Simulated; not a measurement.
One structure in several materials: (110) film, 6 layers, bare, biaxial strain -3.0 %. Model cells with vacuum, each cut from its own PBE crystal and relaxed in the symmetry of the start; in-plane lattice held, smallest surface cell. Spin was allowed only where a name says so.

Candidates: AlSb (zinc blende); ZnTe (zinc blende); AlP (zinc blende); AlAs (zinc blende). Scalar-relativistic, no spin-orbit coupling.

Put the candidates in order of gap, lowest first, for the program with PBE.

AlSb (zinc blende) (0.42 eV), AlAs (zinc blende) (0.80 eV), AlP (zinc blende) (1.0 eV), ZnTe (zinc blende) (1.5 eV)
